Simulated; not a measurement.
A structure of (SrTiO3)2/(BaTiO3)5 cubic perovskite (001) superlattice on KTaO3 (BaTiO3 held in this type, which need not be the stable form; untilted and non-polar, as the cell's symmetry holds it, where a distortion can lie lower) off equilibrium:

```
CELL_PARAMETERS angstrom
      4.02460     0.00000     0.00000
      0.00000     4.02460     0.00000
      0.00000     0.00000    27.95147
ATOMIC_POSITIONS crystal
  Sr 0.00000 0.00000 0.00000
  O  0.50000 0.50000 0.00000
  Ti 0.50000 0.50000 0.06926
  O  0.50000 0.00000 0.06926
  O  0.00000 0.50000 0.06926
  Sr 0.00000 0.00000 0.13852
  O  0.50000 0.50000 0.13852
  Ti 0.50000 0.50000 0.20778
  O  0.50000 0.00000 0.20778
  O  0.00000 0.50000 0.20778
  Ba 0.00000 0.00000 0.28007
  O  0.50000 0.50000 0.28007
  Ti 0.50000 0.50000 0.35237
  O  0.50000 0.00000 0.35237
  O  0.00000 0.50000 0.35237
  Ba 0.00000 0.00000 0.42467
  O  0.50000 0.50000 0.42467
  Ti 0.50000 0.50000 0.49696
  O  0.50000 0.00000 0.49696
  O  0.00000 0.50000 0.49696
  Ba 0.00000 0.00000 0.56926
  O  0.50000 0.50000 0.56926
  Ti 0.50000 0.50000 0.64156
  O  0.50000 0.00000 0.64156
  O  0.00000 0.50000 0.64156
  Ba 0.00000 0.00000 0.71385
  O  0.50000 0.50000 0.71385
  Ti 0.50000 0.50000 0.78615
  O  0.50000 0.00000 0.78615
  O  0.00000 0.50000 0.78615
  Ba 0.00000 0.00000 0.85844
  O  0.50000 0.50000 0.85844
  Ti 0.50000 0.50000 0.93074
  O  0.50000 0.00000 0.93074
  O  0.00000 0.50000 0.93074
```

Level of theory: PBE (plane waves to 420 eV, PAW). Scalar-relativistic, without spin–orbit coupling; the runs are not spin-polarised. Its k-point mesh 6×6×1, Fermi–Dirac width 0.01 eV.

Question: What forces act on the atoms (eV/Å, in the order given), and what is the pressure?

Answer: 
```json
[
 {"atom": "Sr1", "Fx": "0.000", "Fy": "0.000", "Fz": "-0.059"},
 {"atom": "O2", "Fx": "0.000", "Fy": "0.000", "Fz": "-0.123"},
 {"atom": "Ti3", "Fx": "0.000", "Fy": "0.000", "Fz": "0.000"},
 {"atom": "O4", "Fx": "0.000", "Fy": "0.000", "Fz": "0.000"},
 {"atom": "O5", "Fx": "0.000", "Fy": "0.000", "Fz": "0.000"},
 {"atom": "Sr6", "Fx": "0.000", "Fy": "0.000", "Fz": "0.059"},
 {"atom": "O7", "Fx": "0.000", "Fy": "0.000", "Fz": "0.123"},
 {"atom": "Ti8", "Fx": "0.000", "Fy": "0.000", "Fz": "0.427"},
 {"atom": "O9", "Fx": "0.000", "Fy": "0.000", "Fz": "-0.231"},
 {"atom": "O10", "Fx": "0.000", "Fy": "0.000", "Fz": "-0.231"},
 {"atom": "Ba11", "Fx": "0.000", "Fy": "0.000", "Fz": "0.057"},
 {"atom": "O12", "Fx": "0.000", "Fy": "0.000", "Fz": "0.110"},
 {"atom": "Ti13", "Fx": "0.000", "Fy": "0.000", "Fz": "-0.015"},
 {"atom": "O14", "Fx": "0.000", "Fy": "0.000", "Fz": "-0.005"},
 {"atom": "O15", "Fx": "0.000", "Fy": "0.000", "Fz": "-0.005"},
 {"atom": "Ba16", "Fx": "0.000", "Fy": "0.000", "Fz": "0.004"},
 {"atom": "O17", "Fx": "0.000", "Fy": "0.000", "Fz": "0.007"},
 {"atom": "Ti18", "Fx": "0.000", "Fy": "0.000", "Fz": "-0.001"},
 {"atom": "O19", "Fx": "0.000", "Fy": "0.000", "Fz": "0.000"},
 {"atom": "O20", "Fx": "0.000", "Fy": "0.000", "Fz": "0.000"},
 {"atom": "Ba21", "Fx": "0.000", "Fy": "0.000", "Fz": "0.000"},
 {"atom": "O22", "Fx": "0.000", "Fy": "0.000", "Fz": "0.000"},
 {"atom": "Ti23", "Fx": "0.000", "Fy": "0.000", "Fz": "0.001"},
 {"atom": "O24", "Fx": "0.000", "Fy": "0.000", "Fz": "0.000"},
 {"atom": "O25", "Fx": "0.000", "Fy": "0.000", "Fz": "0.000"},
 {"atom": "Ba26", "Fx": "0.000", "Fy": "0.000", "Fz": "-0.004"},
 {"atom": "O27", "Fx": "0.000", "Fy": "0.000", "Fz": "-0.007"},
 {"atom": "Ti28", "Fx": "0.000", "Fy": "0.000", "Fz": "0.015"},
 {"atom": "O29", "Fx": "0.000", "Fy": "0.000", "Fz": "0.005"},
 {"atom": "O30", "Fx": "0.000", "Fy": "0.000", "Fz": "0.005"},
 {"atom": "Ba31", "Fx": "0.000", "Fy": "0.000", "Fz": "-0.057"},
 {"atom": "O32", "Fx": "0.000", "Fy": "0.000", "Fz": "-0.110"},
 {"atom": "Ti33", "Fx": "0.000", "Fy": "0.000", "Fz": "-0.427"},
 {"atom": "O34", "Fx": "0.000", "Fy": "0.000", "Fz": "0.231"},
 {"atom": "O35", "Fx": "0.000", "Fy": "0.000", "Fz": "0.231"}
]
```

Pressure: -2.09 GPa.
